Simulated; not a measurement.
Starting structure for a constructed model of the (0001) surface of hcp Ru, p(2x2) layer of I, one a cell, on the site that continues the host's stacking (bottom of the slab: a bare face, its two planes held).

```
CELL_PARAMETERS angstrom
      5.44280     0.00000     0.00000
     -2.72140     4.71360     0.00000
      0.00000     0.00000    29.50000
ATOMIC_POSITIONS crystal
  Ru 0.33333 0.16667 0.27537
  Ru 0.33333 0.66667 0.27537
  Ru 0.83333 0.16667 0.27537
  Ru 0.83333 0.66667 0.27537
  Ru 0.16667 0.33333 0.34814
  Ru 0.16667 0.83333 0.34814
  Ru 0.66667 0.33333 0.34814
  Ru 0.66667 0.83333 0.34814
  Ru 0.33333 0.16667 0.42090
  Ru 0.33333 0.66667 0.42090
  Ru 0.83333 0.16667 0.42090
  Ru 0.83333 0.66667 0.42090
  Ru 0.16667 0.33333 0.49366
  Ru 0.16667 0.83333 0.49366
  Ru 0.66667 0.33333 0.49366
  Ru 0.66667 0.83333 0.49366
  Ru 0.33333 0.16667 0.56643
  Ru 0.33333 0.66667 0.56643
  Ru 0.83333 0.16667 0.56643
  Ru 0.83333 0.66667 0.56643
  Ru 0.16667 0.33333 0.63919
  Ru 0.16667 0.83333 0.63919
  Ru 0.66667 0.33333 0.63919
  Ru 0.66667 0.83333 0.63919
  I  0.33333 0.16667 0.72463
```

These are PBE (plane waves to 420 eV, PAW) values and carry that method's errors.

Model: 25-atom slab, 13.3 Å thick at the start with caps and adatoms (thin: gaps and levels are the slab's own), 8x8x1 mesh, Fermi-Dirac 0.1 eV, dipole correction, 8 atoms held, the rest relaxed; start symmetry kept, larger cells not searched; no spin, no spin-orbit, no U. Held atoms (counted from 1): 1, 2, 3, 4, 5, 6, 7, 8.

Question: Which atoms move most when this structure relaxes, how far, and what energy is gained?

Answer: the energy falls by 0.40 eV. It is one candidate, not shown to be the stable structure of the face. Moves over a fifth of the largest (Å, atoms counted from 1):

```
atom    Δx    Δy     Δz
----  ----  ----  -----
I25   0.00  0.00  -0.33
Ru24  0.00  0.00  -0.10
Ru21  0.00  0.00  -0.07
Ru22  0.00  0.00  -0.07
Ru23  0.00  0.00  -0.07
```

Path of the relaxation:

| step | E − E_final (eV) | largest force component (eV/Å) |
|---|---|---|
| 1 | 0.404 | 1.321 |
| 2 | 0.067 | 0.744 |
| 3 | 0.005 | 0.190 |
| 4 | 0.000 | 0.054 |
| 5 | 0.000 | 0.016 |
